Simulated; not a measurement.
System: AlB2-type AlB2. Method: PBE (PAW).

Run with plane-wave cutoff 520 eV, 24×24×18 k mesh (along the axes of the cell as run), Fermi–Dirac smearing 0.05 eV, scalar-relativistic PAW data made under PBE.

Computed at the level's own relaxed cell.

Question: Estimate the bulk modulus B0, pressure derivative B′ of the bulk modulus, equilibrium volume per atom and lattice parameter a that the calculation returns.

Answer: 
* **bulk modulus B0**: 178 GPa
* **pressure derivative B′ of the bulk modulus**: 4.0
* **equilibrium volume per atom**: 8.59 Å³/atom
* **lattice parameter a**: 3.007 Å

The run finds no gap.

Measured, for comparison: bulk modulus 170 ± 1 GPa, lattice constant a 3.006 Å (300 K, no zero-point or thermal correction, Al-deficient sample, Al0.89B2; as tabulated in Loa et al. (2002), arXiv:cond-mat/0206051). Computed (rounded) less measured: bulk modulus +5 %, lattice constant a 0.0 %. A static lattice is as a rule a little smaller and stiffer than an uncorrected measurement, which narrows the difference in the bulk modulus and would widen misses of the other sign.

Note: the bulk modulus comes from volumes at which shape and atoms were relaxed.

Computed values are for the static lattice.

The result took roughly 4 core-minutes.
